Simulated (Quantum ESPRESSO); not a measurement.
# Convergence series on HfSiO4 (I4_1/amd, 12 atoms in the cell)

```
HfSiO4
1.0
    3.27670    -3.27670     2.98224
    3.27670     3.27670     2.98224
   -3.27670    -3.27670     2.98224
Hf Si O
2 2 8
Direct
  0.00000   0.00000   0.00000
  0.50000   0.25000   0.75000
  0.50000   0.75000   0.25000
  0.00000   0.50000   0.50000
  0.18511   0.31920   0.13409
  0.31489   0.75431   0.06920
  0.81489   0.31920   0.50431
  0.68511   0.38409   0.06920
  0.31489   0.93080   0.61591
  0.81489   0.86591   0.68080
  0.68511   0.93080   0.24569
  0.18511   0.49569   0.68080
```

Method: LDA (PZ), GBRV 1.5 ultrasoft (LDA) pseudopotentials (plane waves; Quantum ESPRESSO).

The starting cell comes from a database of computed structures (which also holds hypothetical and non-ambient phases and stackings), without a prior relaxation at this level. Spin-orbit coupling is off. In the base run, with a pressure of about -5 GPa the cell is away from its equilibrium volume at this level.

Held fixed: occupations = fixed; potentials = {Hf: hf_lda_v1.uspp.F.UPF, Si: si_lda_v1.uspp.F.UPF, O: o_lda_v1.2.uspp.F.UPF}; K_POINTS = automatic 3 3 3 0 0 0; nbnd = 46; conv_thr = 1e-10 Ry. Moved along with it: ecutrho.

ΔF is the free energy per atom less that of the last row (80 Ry).

```csv
ecutwfc,ΔF (meV/atom),pressure (GPa),largest force (eV/Å),gap on the mesh (eV),plane waves,iterations
16 Ry,6394.2,-269.70,1.873,5.454,939,11
20 Ry,2162.2,-126.01,0.371,5.441,1337,10
24 Ry,675.4,-52.94,0.223,5.366,1729,11
28 Ry,192.3,-21.51,0.198,5.427,2184,11
32 Ry,54.7,-9.83,0.167,5.428,2659,10
36 Ry,19.1,-5.80,0.182,5.430,3173,11
40 Ry,?,-4.80,0.181,5.429,3723,10
46 Ry,8.2,-4.76,0.180,5.428,4568,10
52 Ry,?,-4.80,0.179,5.428,5510,10
60 Ry,1.77,-4.62,0.179,5.429,6798,10
70 Ry,1.10,-4.56,0.179,5.429,8579,10
80 Ry,0.00,-4.66,0.179,5.429,10472,10
```

Task: Some entries are withheld; supply them.

Result: 
- 40 Ry, ΔF (meV/atom): 11.7
- 52 Ry, ΔF (meV/atom): 4.7
